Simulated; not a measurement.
# A computed series for CsPbCl3: response to strain

Base system: CsPbCl3 in the cubic perovskite structure (space group Pm-3m, No. 221; a = 5.736 Å).

Strains are applied to the cell and any free atomic positions relax.

Method: PBE, spin-orbit coupling left out.

Notes on the quantities. electron mass: degenerate bands, along [100]; energy relative to the base: free energy F.

| case | electron mass | volume per atom | energy relative to the base |
|---|---|---|---|
| base | 0.12, 0.93, 0.93 mₑ (at R) | 37.74 Å³ | 0 meV/atom |
| isotropic strain −3.00 % | 0.10, 0.82, 0.82 mₑ (at R) | 34.44 Å³ | (withheld) |
| isotropic strain −2.40 % | 0.11, 0.84, 0.84 mₑ (at R) | 35.08 Å³ | (withheld) |
| isotropic strain −1.80 % | 0.11, 0.86, 0.86 mₑ (at R) | 35.74 Å³ | +8.0 meV/atom |
| isotropic strain −1.20 % | 0.11, 0.88, 0.88 mₑ (at R) | 36.39 Å³ | (withheld) |
| isotropic strain −0.60 % | 0.12, 0.91, 0.91 mₑ (at R) | 37.06 Å³ | +0.9 meV/atom |

Q: Fill in the withheld entries from the trend.

A: 
- isotropic strain −3.00 %, energy relative to the base: +23 meV/atom
- isotropic strain −2.40 %, energy relative to the base: +15 meV/atom
- isotropic strain −1.20 %, energy relative to the base: +3.5 meV/atom

Spin-orbit coupling, missing from the scalar runs, can matter with Pb. The levels and masses belong to the bands next to the band gap. Effective masses come from finite differences of ±0.01 Å⁻¹. Stability against distortions was not tested. Many cubic perovskites are stable only at high temperature; tilts and polar distortions were not tested. This is not the structure that CsPbCl3 has at room temperature and ambient pressure.
